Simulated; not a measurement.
Consider the energy change on adding K to slab B from K (bcc). Reaction: cell B + K (bcc) → cell A. Negative: the products are lower in energy.

Cell A: a layer of MoS2 (R3m), 50 atoms, hexagonal cell of 12.61 Å (137.8 Å²), symmetry Cm within 0.02 Å, 5.6 Å thick under 16 Å of vacuum, in-plane vectors held at the crystal's; planes from bottom to top: S16 | Mo16 | S16 | K2, its two faces unlike (dipole correction applied); added, foreign or displaced atoms, above the top plane: K bound to 3 S at 2.96–3.03 Å; K bound to 3 S at 2.96–3.04 Å; the host is a cell whose start was taken from, or built on, an entry of a structure database, and that this text hasn't matched to a measured one; against B it holds K more, on a cell with 16 atoms a plane; spin state with PBE: run without spin, k-point mesh 2×2×1.
```yaml
crystal:
  lattice:
    - [12.61276, 0.00000, 0.00000]
    - [-6.30638, 10.92297, 0.00000]
    - [0.00000, 0.00000, 21.40854]
  atoms:
    - { symbol: S, position: [0.16900, 0.08493, 0.37063] }
    - { symbol: Mo, position: [0.08383, 0.16746, 0.44322] }
    - { symbol: S, position: [0.16902, 0.08326, 0.51559] }
    - { symbol: S, position: [0.16858, 0.33492, 0.37029] }
    - { symbol: Mo, position: [0.08214, 0.41926, 0.44255] }
    - { symbol: S, position: [0.16919, 0.33732, 0.51506] }
    - { symbol: S, position: [0.16614, 0.58463, 0.36909] }
    - { symbol: Mo, position: [0.08314, 0.66750, 0.44285] }
    - { symbol: S, position: [0.16604, 0.58469, 0.51613] }
    - { symbol: S, position: [0.16674, 0.83402, 0.36955] }
    - { symbol: Mo, position: [0.08203, 0.91474, 0.44300] }
    - { symbol: S, position: [0.16632, 0.83324, 0.51644] }
    - { symbol: S, position: [0.41586, 0.08516, 0.37044] }
    - { symbol: Mo, position: [0.33935, 0.17817, 0.44342] }
    - { symbol: S, position: [0.41640, 0.08506, 0.51619] }
    - { symbol: S, position: [0.41749, 0.33363, 0.36385] }
    - { symbol: Mo, position: [0.33965, 0.41110, 0.44279] }
    - { symbol: S, position: [0.41643, 0.33467, 0.52371] }
    - { symbol: S, position: [0.41578, 0.58215, 0.37031] }
    - { symbol: Mo, position: [0.33154, 0.66874, 0.44255] }
    - { symbol: S, position: [0.41334, 0.58145, 0.51502] }
    - { symbol: S, position: [0.41714, 0.83507, 0.36930] }
    - { symbol: Mo, position: [0.33233, 0.91608, 0.44320] }
    - { symbol: S, position: [0.41706, 0.83433, 0.51655] }
    - { symbol: S, position: [0.66604, 0.08465, 0.36953] }
    - { symbol: Mo, position: [0.58310, 0.16755, 0.44323] }
    - { symbol: S, position: [0.66611, 0.08462, 0.51643] }
    - { symbol: S, position: [0.66549, 0.33472, 0.37042] }
    - { symbol: Mo, position: [0.57299, 0.41162, 0.44344] }
    - { symbol: S, position: [0.66565, 0.33418, 0.51621] }
    - { symbol: S, position: [0.66576, 0.58189, 0.37062] }
    - { symbol: Mo, position: [0.58323, 0.66697, 0.44323] }
    - { symbol: S, position: [0.66743, 0.58182, 0.51558] }
    - { symbol: S, position: [0.66622, 0.83311, 0.36979] }
    - { symbol: Mo, position: [0.58352, 0.91813, 0.44295] }
    - { symbol: S, position: [0.66702, 0.83510, 0.51588] }
    - { symbol: S, position: [0.91772, 0.08453, 0.36976] }
    - { symbol: Mo, position: [0.83261, 0.16715, 0.44293] }
    - { symbol: S, position: [0.91576, 0.08375, 0.51588] }
    - { symbol: S, position: [0.91570, 0.33361, 0.36934] }
    - { symbol: Mo, position: [0.83447, 0.41835, 0.44318] }
    - { symbol: S, position: [0.91644, 0.33371, 0.51647] }
    - { symbol: S, position: [0.91662, 0.58397, 0.36953] }
    - { symbol: Mo, position: [0.83586, 0.66868, 0.44300] }
    - { symbol: S, position: [0.91740, 0.58436, 0.51645] }
    - { symbol: S, position: [0.91652, 0.83419, 0.36909] }
    - { symbol: Mo, position: [0.83363, 0.91717, 0.44294] }
    - { symbol: S, position: [0.91648, 0.83426, 0.51708] }
    - { symbol: K, position: [0.57817, 0.65782, 0.62496] }
    - { symbol: K, position: [0.09321, 0.17253, 0.62497] }
```

Cell B: a layer of MoS2 (R3m), 49 atoms, hexagonal cell of 12.61 Å (137.8 Å²), symmetry P3m1 within 0.02 Å, 5.6 Å thick under 16 Å of vacuum, in-plane vectors held at the crystal's; planes from bottom to top: S16 | Mo16 | S16 | K, its two faces unlike (dipole correction applied); added, foreign or displaced atoms, above the top plane: K bound to 3 S at 3.05 Å; the host is a cell whose start was taken from, or built on, an entry of a structure database, and that this text hasn't matched to a measured one; spin state with PBE: no moments, k-point mesh 2×2×1.
```xyz
49
Lattice="12.6128 0.0000 0.0000 -6.3064 10.9230 0.0000 0.0000 0.0000 21.4085" Properties=species:S:1:pos:R:3 pbc="T T T"
S      1.5809     0.9078     7.9131
Mo     0.0011     1.8199     9.4770
S      1.5771     0.9100    11.0467
S      0.0016     3.6396     7.9077
Mo    -1.5800     4.5493     9.4757
S     -0.0009     3.6384    11.0427
S     -1.5770     6.3738     7.9077
Mo    -3.1532     7.2832     9.4770
S     -1.5793     6.3722    11.0427
S     -3.1532     9.1074     7.9131
Mo    -4.7380    10.0080     9.4818
S     -3.1532     9.1030    11.0467
S      4.7255     0.9078     7.9131
Mo     3.1532     1.8300     9.4818
S      4.7293     0.9100    11.0467
S      3.1532     3.6357     7.8991
Mo     1.5876     4.5368     9.4756
S      3.1532     3.6387    11.0581
S      1.5766     6.3717     7.9132
Mo    -0.0071     7.2987     9.4756
S      1.5581     6.3611    11.0355
S     -0.0046     9.1051     7.8991
Mo    -1.5684    10.0080     9.4818
S     -0.0019     9.1036    11.0581
S      7.8810     0.9095     7.9077
Mo     6.3053     1.8199     9.4770
S      7.8812     0.9124    11.0427
S      6.3047     3.6396     7.9077
Mo     4.7188     4.5368     9.4756
S      6.3073     3.6384    11.0427
S      4.7298     6.3717     7.9132
Mo     3.1532     7.2820     9.4808
S      4.7483     6.3611    11.0355
S      3.1532     9.1025     7.9132
Mo     1.5586    10.0105     9.4756
S      3.1532     9.1238    11.0355
S     11.0382     0.9095     7.9077
Mo     9.4596     1.8244     9.4757
S     11.0379     0.9124    11.0427
S      9.4596     3.6410     7.9055
Mo     7.8864     4.5493     9.4757
S      9.4596     3.6410    11.0442
S      7.8834     6.3738     7.9077
Mo     6.3134     7.2987     9.4756
S      7.8857     6.3722    11.0427
S      6.3110     9.1051     7.8991
Mo     4.7478    10.0105     9.4756
S      6.3083     9.1036    11.0581
K      3.1532     7.2820    13.4669
```

Reference: K (bcc, Im-3m), 1 atom in the cell, k-point mesh 16×16×16 on the run's own vectors. Conventional cell: a = 5.1738 Å, b = 5.1738 Å, c = 5.1738 Å, α = 90.00°, β = 90.00°, γ = 90.00°.

Computed with an electronic-structure code (plane waves, PAW), its PAW set soft_1, cutoff 420 eV. The structures are at rest with PBE+D3(BJ), within the held lattices; other levels are single points on them. Neutral cells; Fermi-Dirac smearing of at most 0.10 eV in the solids, energies taken to zero width. The lattices are those relaxed with PBE+D3(BJ), so at other levels the solids can be strained, which adds to the spread. Larger cells are relaxed from a start prepared with the learned potential CHGNet till forces fall under 0.03 eV/Å, which some starts already meet. A dispersion term (D3(BJ), or D4 for r2SCAN) was computed beside these levels and is taken off wherever the name lacks it. Space groups of crystals are read within 0.01 Å. Nuclei at rest; no vibrational terms. No structure search was made; lower ones may exist. The d electrons get no Hubbard U. Values are for these cell sizes.

Q: What is the computed value (PBE+D3(BJ))?

A: -0.28 eV, for cell B + K (bcc) → cell A.

Q: List the value at the remaining levels and say how far they part.

A: 
| Level | value (eV) | less PBE+D3(BJ) |
|---|---|---|
| PBE | -0.06 | 0.22 |

The levels shown span 0.22 eV, from PBE+D3(BJ) (-0.28) to PBE (-0.06).

The program is a quantum-chemistry and plane-wave code.
